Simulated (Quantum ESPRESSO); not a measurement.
# A short convergence ladder for ZrO2 (I4mm, 3 atoms in the cell)

```
CELL_PARAMETERS angstrom
      0.00000     2.55773     2.55773
      2.55773     0.00000     2.55773
      2.55773     2.55773     0.00000
ATOMIC_POSITIONS crystal
  Zr 0.00977 0.00977 0.99023
  O  0.25000 0.25000 0.25000
  O  0.75000 0.75000 0.75000
```

Base method: PBE, SSSP 1.1.2 efficiency (PBE) pseudopotentials (plane waves; Quantum ESPRESSO 7.5).

Base settings: ecutwfc = 55 Ry; ecutrho = 440 Ry; occupations = smearing; smearing = fd; degauss = 0.000734986 Ry; potentials = {Zr: Zr_pbe_v1.uspp.F.UPF, O: O.pbe-n-kjpaw_psl.0.1.UPF}; K_POINTS = automatic 4 4 4 0 0 0; conv_thr = 1e-11 Ry; mixing_beta = 0.4.

**The width of Fermi-Dirac smearing**

The mesh stays at the base's, so the ladder's end is converged at best in this setting alone.

Only quantities that move along the ladder and can be compared are tabulated.

| degauss | free energy less the last step's (meV/atom) | pressure (GPa) | largest difference of a force vector from the last step's (eV/Å) | gap on the mesh (eV) |
|---|---|---|---|---|
| 0.073499 Ry | -216.03 | 7.27 | 0.106 | 3.742 |
| 0.036749 Ry | -9.60 | 0.45 | 0.009 | 3.352 |
| 0.0147 Ry | -0.01 | -0.15 | 0.000 | 3.308 |
| 0.0073499 Ry | 0.00 | -0.15 | 0.000 | 3.308 |
| 0.00147 Ry | 0.00 | -0.15 | 0.000 | 3.308 |

Widest degauss that holds the free energy within 5 meV/atom of the last step, with all finer ones: 0.0147 Ry; the step before is off by 9.6 meV/atom.

Widest degauss that holds the pressure within 0.2 GPa of the last step, with all finer ones: 0.0147 Ry; the step before is off by 0.60 GPa.

Widest degauss that holds the forces within 0.01 eV/Å of the last step, with all finer ones: 0.036749 Ry; the step before is off by 0.11 eV/Å.

On the base run: the starting cell has typed, rounded lattice constants, without a prior relaxation at this level. Its lattice was rescaled by up to half a per cent. One atom was moved a little off its site on purpose.
